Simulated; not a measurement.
# Several settings converged on the (110) slab of HgSe (cut from a parent of space group no. 216; 8 atoms in the cell)

```yaml
crystal:
  lattice:
    - [6.09824, 0.00000, 0.00000]
    - [0.00000, 4.31211, 0.00000]
    - [0.00000, 0.00000, 20.46820]
  atoms:
    - { symbol: Hg, position: [0.00000, 0.25000, 0.44733] }
    - { symbol: Hg, position: [0.50000, 0.75000, 0.34199] }
    - { symbol: Hg, position: [0.00000, 0.25000, 0.65801] }
    - { symbol: Hg, position: [0.50000, 0.75000, 0.55267] }
    - { symbol: Se, position: [0.25000, 0.25000, 0.34199] }
    - { symbol: Se, position: [0.75000, 0.75000, 0.44733] }
    - { symbol: Se, position: [0.25000, 0.25000, 0.55267] }
    - { symbol: Se, position: [0.75000, 0.75000, 0.65801] }
```

Base method: PBE (plane waves, PAW).

Base settings: basis.ecutwfc = 420 eV; kpoints.mp_grid.grid = 2 3 1; hamiltonian.xc = pbe; hamiltonian.pseudopotentials = {kind: paw} (the program's default PAW files); scf.occupations.method = fermi_dirac; scf.occupations.width = 0.02 eV.

The count of work is k-points × plane waves × bands × iterations; it is no time. Core times come from one kind of shared machine, to one figure; runs under 30 s give none.

**The vacuum**

The mesh stays at the base's, so the ladder's end is converged at best in this setting alone.

Only quantities that move along the ladder and can be compared are tabulated; the gap is left out on so coarse a mesh.

| vacuum between outermost atoms (Å) | free energy less the last step's (meV/atom) | largest difference of a force vector from the last step's (eV/Å) | count of work / last |
|---|---|---|---|
| 3.0 | -31.44 | 0.724 | 0.37 |
| 4.0 | 0.02 | 0.127 | 0.33 |
| 5.0 | 0.91 | 0.025 | 0.31 |
| 6.0 | 0.17 | 0.008 | 0.34 |
| 7.0 | -0.02 | 0.003 | 0.37 |
| 8.0 | -0.03 | 0.001 | 0.40 |
| 10.0 | 0.00 | 0.000 | 0.45 |
| 12.0 | 0.00 | 0.000 | 0.51 |
| 14.0 | 0.00 | 0.000 | 0.56 |
| 17.0 | 0.00 | 0.000 | 0.64 |
| 20.0 | 0.00 | 0.000 | 0.72 |
| 25.0 | 0.00 | 0.000 | 0.86 |
| 30.0 | 0.00 | 0.000 | 1.0 |

Smallest vacuum between outermost atoms (Å) that holds the free energy within 0.5 meV/atom of the last step, with all finer ones: 6.0, at 0.34 of the last step's count of work; the step before is off by 0.91 meV/atom.

Smallest vacuum between outermost atoms (Å) that holds the forces within 0.02 eV/Å of the last step, with all finer ones: 6.0, at 0.34 of the last step's count of work; the step before is off by 0.025 eV/Å.

**The k-point mesh**

Only quantities that move along the ladder and can be compared are tabulated.

```csv
kpoints.mp_grid.grid,free energy less the last step's (meV/atom),largest difference of a force vector from the last step's (eV/Å),count of work / last,core time / last (rough)
1 2 1,66.73,0.348,0.048,–
2 2 1,98.62,0.268,0.083,–
2 3 1,22.44,0.071,0.083,–
3 4 1,6.88,0.021,0.12,–
4 5 1,2.34,0.007,0.19,0.2
4 6 1,0.95,0.004,0.25,0.2
5 7 1,0.44,0.003,0.25,0.3
6 8 1,0.22,0.002,0.42,0.4
7 9 1,0.12,0.001,0.42,0.4
8 11 1,0.03,0.000,0.62,0.6
9 12 1,0.02,0.000,0.73,0.8
10 14 1,0.00,0.000,1.0,1
```

Coarsest kpoints.mp_grid.grid that holds the free energy within 2 meV/atom of the last step, with all finer ones: 4 6 1, at 0.25 of the last step's count of work and about 0.2 of the last step's time; the step before is off by 2.3 meV/atom.

Coarsest kpoints.mp_grid.grid that holds the forces within 0.01 eV/Å of the last step, with all finer ones: 4 5 1, at 0.19 of the last step's count of work and about 0.2 of the last step's time; the step before is off by 0.021 eV/Å.

**The plane-wave cutoff**

The mesh stays at the base's, so the ladder's end is converged at best in this setting alone.

Only quantities that move along the ladder and can be compared are tabulated; the gap is left out on so coarse a mesh.

| basis.ecutwfc | free energy less the last step's (meV/atom) | largest difference of a force vector from the last step's (eV/Å) | count of work / last |
|---|---|---|---|
| 210 eV | 4620.16 | 0.189 | 0.16 |
| 250 eV | 915.65 | 0.013 | 0.19 |
| 295 eV | 106.09 | 0.026 | 0.21 |
| 355 eV | 3.49 | 0.002 | 0.28 |
| 420 eV | 1.51 | 0.001 | 0.35 |
| 505 eV | 0.31 | 0.000 | 0.47 |
| 630 eV | 0.07 | 0.000 | 0.65 |
| 840 eV | 0.00 | 0.000 | 1.0 |

Coarsest basis.ecutwfc that holds the free energy within 5 meV/atom of the last step, with all finer ones: 355 eV, at 0.28 of the last step's count of work; the step before is off by 110 meV/atom.

Coarsest basis.ecutwfc that holds the forces within 0.005 eV/Å of the last step, with all finer ones: 355 eV, at 0.28 of the last step's count of work; the step before is off by 0.026 eV/Å.

On the base run: the starting cell has typed, rounded lattice constants, without a prior relaxation at this level. The slab is cut from that crystal, and its faces are unrelaxed. Its lattice was rescaled by up to half a per cent. Spin polarisation is off, though cut faces can carry moments; a gap of a slab can lie between surface states.

Left out of this page: 1 run of the series outside the window shown, repeating another row's setting, or not comparable.

Keys are those of the program.
